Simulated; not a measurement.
Step 8 of a relaxation of a melt-quenched model of amorphous Ga24O39In2. It is a model cell: composition and starting density were chosen by hand, and all elements were melted together.

```
CELL_PARAMETERS angstrom
      9.00889    -0.14069     0.04870
     -0.14069     9.66332     0.01719
      0.04870     0.01719     9.49082
ATOMIC_POSITIONS crystal
  Ga 0.22925 0.85009 0.24766
  Ga 0.09644 0.16609 0.23026
  Ga 0.75695 0.77310 0.62697
  Ga 0.98471 0.27828 0.89795
  Ga 0.51316 0.65619 0.14145
  Ga 0.93268 0.47527 0.63903
  Ga 0.84351 0.73431 0.28710
  Ga 0.42955 0.04780 0.53346
  Ga 0.50777 0.83693 0.81483
  Ga 0.35711 0.56553 0.82932
  Ga 0.69711 0.23093 0.70349
  Ga 0.35433 0.06060 0.03470
  Ga 0.72045 0.14707 0.06190
  Ga 0.43766 0.74569 0.48070
  Ga 0.31996 0.38014 0.09355
  Ga 0.63825 0.51592 0.47132
  Ga 0.06618 0.61293 0.94077
  Ga 0.05280 0.14093 0.58437
  Ga 0.54060 0.26134 0.28025
  Ga 0.16161 0.87206 0.80492
  Ga 0.78523 0.05331 0.43348
  Ga 0.32189 0.23628 0.75835
  Ga 0.82040 0.84858 0.98331
  Ga 0.09927 0.76089 0.52161
  O  0.81874 0.55201 0.36830
  O  0.77475 0.23822 0.89175
  O  0.20709 0.68674 0.78053
  O  0.58818 0.10648 0.41086
  O  0.33408 0.90435 0.40861
  O  0.01256 0.80692 0.92904
  O  0.83506 0.11314 0.61639
  O  0.47689 0.88074 0.62658
  O  0.84753 0.00994 0.08155
  O  0.93378 0.66949 0.61885
  O  0.97656 0.46318 0.83446
  O  0.51265 0.66728 0.90694
  O  0.59517 0.64935 0.60771
  O  0.01876 0.28520 0.09291
  O  0.35877 0.78038 0.12305
  O  0.34452 0.95118 0.87407
  O  0.52403 0.11926 0.12720
  O  0.25739 0.29726 0.26738
  O  0.98636 0.10718 0.38444
  O  0.25461 0.63529 0.48959
  O  0.27134 0.17330 0.55736
  O  0.05087 0.35807 0.53660
  O  0.09836 0.92737 0.62964
  O  0.74280 0.26440 0.22261
  O  0.96622 0.60931 0.11560
  O  0.77741 0.85852 0.44465
  O  0.74012 0.40302 0.62056
  O  0.71967 0.86303 0.80660
  O  0.71563 0.74848 0.12714
  O  0.10297 0.17629 0.78164
  O  0.32315 0.23657 0.95970
  O  0.24039 0.51782 0.99217
  O  0.49866 0.37413 0.43326
  O  0.50897 0.15312 0.71088
  O  0.35061 0.42112 0.70572
  O  0.53955 0.65296 0.34205
  O  0.19233 0.01902 0.15035
  O  0.50893 0.44967 0.13418
  O  0.04571 0.79181 0.33123
  In 0.27339 0.40898 0.48425
  In 0.87605 0.43438 0.19022
```

Level of theory: PBE, scalar-relativistic without spin-orbit coupling (plane waves to 420 eV, PAW). Sampling: the zone centre alone; Fermi-Dirac width 0.02 eV; no spin polarisation.

Problem. What forces act on the atoms?

Solution. 
```tsv
atom	Fx	Fy	Fz
Ga1	-0.07	0.12	0.03
Ga2	-0.05	0.08	-0.01
Ga3	0.07	0.05	0.02
Ga4	0.01	0.00	0.11
Ga5	0.08	-0.05	-0.02
Ga6	0.02	-0.03	0.00
Ga7	0.06	-0.08	-0.03
Ga8	-0.01	0.05	0.00
Ga9	-0.09	0.09	-0.06
Ga10	-0.05	0.00	0.04
Ga11	0.00	-0.04	-0.01
Ga12	-0.01	-0.07	-0.05
Ga13	0.01	0.08	-0.01
Ga14	-0.09	-0.01	0.05
Ga15	0.07	-0.02	0.15
Ga16	-0.04	-0.18	-0.05
Ga17	-0.02	0.01	0.10
Ga18	0.04	0.00	-0.06
Ga19	0.01	0.03	0.15
Ga20	-0.04	0.27	0.09
Ga21	0.02	0.03	0.01
Ga22	-0.04	-0.11	-0.01
Ga23	0.03	0.14	0.02
Ga24	0.02	0.00	0.13
O25	0.01	0.05	-0.04
O26	-0.01	-0.01	0.04
O27	0.05	-0.14	0.02
O28	0.01	0.03	-0.01
O29	-0.04	-0.03	-0.04
O30	-0.01	-0.10	0.01
O31	-0.01	0.03	0.04
O32	0.02	-0.03	0.10
O33	0.01	-0.10	-0.03
O34	0.02	0.11	-0.05
O35	0.01	0.04	0.01
O36	-0.06	-0.03	0.01
O37	-0.07	-0.03	0.02
O38	-0.02	-0.04	-0.13
O39	0.04	-0.13	-0.03
O40	0.08	-0.03	0.05
O41	0.00	0.02	-0.02
O42	0.05	0.00	-0.05
O43	-0.03	0.03	0.02
O44	0.05	0.06	-0.01
O45	-0.05	-0.04	0.09
O46	0.05	0.00	-0.02
O47	-0.02	-0.10	-0.16
O48	0.01	0.02	-0.05
O49	0.10	-0.02	-0.10
O50	-0.01	-0.07	0.00
O51	-0.03	-0.01	-0.04
O52	0.00	-0.01	-0.04
O53	-0.07	-0.04	0.08
O54	0.15	-0.04	0.03
O55	-0.01	0.05	-0.07
O56	-0.11	0.10	-0.23
O57	0.07	0.06	-0.06
O58	-0.07	0.03	0.01
O59	0.01	0.03	0.06
O60	-0.03	0.03	-0.07
O61	0.02	-0.16	0.01
O62	-0.02	0.08	-0.01
O63	0.01	0.00	-0.03
In64	0.00	0.09	0.00
In65	-0.04	-0.03	0.12
```
(forces in eV/Å)
